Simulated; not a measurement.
Starting geometry of a relaxation of a model of amorphous Hf10Si10O31N6, as a machine-learned potential (CHGNet) left it. It is a model cell: composition and starting density were chosen by hand, and all elements were melted together.

```
Hf10N6O31Si10
1.0
    9.26843     0.00000     0.00000
    0.00000     9.26843     0.00000
    0.00000     0.00000     9.26843
Hf Si O N
10 10 31 6
Cartesian
  0.84873   8.14109   2.80981
  3.05409   3.08153   1.94269
  8.38676   6.10862   4.33288
  8.59116   4.24639   7.89106
  9.18427   1.60606   1.20241
  6.84327   6.49386   1.23682
  1.42714   6.48401   6.40832
  4.98508   8.40837   4.78338
  4.94368   4.90505   3.72754
  7.47151   1.29510   7.37989
  2.18227   8.27743   0.03287
  4.82745   5.97598   6.82079
  5.85918   1.93211   1.99440
  5.07307   0.09560   0.06444
  2.82698   3.83036   7.77664
  2.98102   2.07128   5.23135
  0.45879   3.04009   3.94863
  7.45293   7.22985   6.88463
  7.63601   1.08459   3.97883
  3.65849   6.50819   1.98642
  5.22832   3.38992   2.28413
  5.27972   4.96847   5.63622
  3.11989   5.00547   2.51554
  6.08004   0.95369   3.31997
  6.15890   8.38354   0.77486
  5.70993   0.96894   8.13020
  3.25274   2.65868   6.74153
  1.52902   7.58078   7.98708
  4.55412   1.24083   1.23187
  6.86807   7.40265   5.29387
  8.61932   6.93300   2.39550
  6.78677   5.44387   3.09930
  7.18170   0.67091   5.47682
  3.66620   8.75317   8.81286
  7.20532   2.02617   1.14147
  7.30621   3.24195   6.90205
  7.98700   8.54941   7.62101
  3.58619   3.08388   4.10050
  6.11521   6.57209   7.66262
  3.66587   0.59791   5.06803
  4.91045   6.03022   1.04573
  3.98692   7.24494   6.16626
  1.33009   2.08205   4.99500
  0.43285   4.60361   4.40935
  1.38049   4.51085   7.33435
  1.18007   0.17722   0.62867
  8.11186   2.66450   4.01639
  9.04122   2.24332   8.49932
  2.79589   3.28218   0.02261
  7.79879   5.18853   0.13820
  3.79508   5.15603   7.76674
  8.76692   0.40098   2.94876
  1.06705   2.82317   2.36615
  8.63537   6.02931   6.60748
  4.44501   7.03043   3.43681
  2.33450   7.36101   1.45239
  0.82292   7.32126   4.65381
```

Calculation: PBE, scalar-relativistic without spin-orbit coupling (plane waves to 420 eV, PAW). Sampling: the zone centre alone; Fermi-Dirac width 0.02 eV; no spin polarisation. The cell may change its volume, not its shape.

Neighbours within Hf-Hf 3.34 Å, Hf-Si 2.89 Å, Hf-O 2.68 Å, Hf-N 2.46 Å, Si-Si 2.60 Å, Si-O 1.92 Å, Si-N 1.98 Å, O-O 1.58 Å, O-N 1.64 Å, N-N 1.70 Å count as bonded. Two cations that share two anions don't count as bonded, nor two that share one unless they lie closer than Hf-Hf 3.25 Å, Hf-Si 2.81 Å, Si-Si 2.38 Å.

Problem. What does the relaxation do?

Solution. The energy falls by 11 meV/atom in 16 steps, and the largest force component goes from 0.71 to 0.012 eV/Å. The calculation finished and met its thresholds. The volume changes by +2.2 %, to 813.8 Å³ (the energy change holds a step of up to some meV/atom where a fresh plane-wave basis is taken at the new cell). Stress components of up to 2.2 GPa stay. Mean coordination at one set of cut-offs (metal atoms count anions alone where O, N, F or Cl are present): Hf 5.20 to 5.20, Si 4.00 to 4.00, O 2.35 to 2.35, N 3.17 to 3.17.

Problem. Which 6 atoms move most, and how (Å, apart from the cell's own change and a common shift)?

Solution. 
| atom | dx | dy | dz |
|---|---|---|---|
| O33 | 0.55 | 0.18 | 0.07 |
| Hf8 | -0.32 | -0.25 | 0.14 |
| O42 | -0.28 | -0.30 | 0.11 |
| O51 | 0.15 | -0.28 | 0.12 |
| O30 | -0.24 | 0.17 | 0.06 |
| O24 | 0.18 | 0.16 | 0.10 |
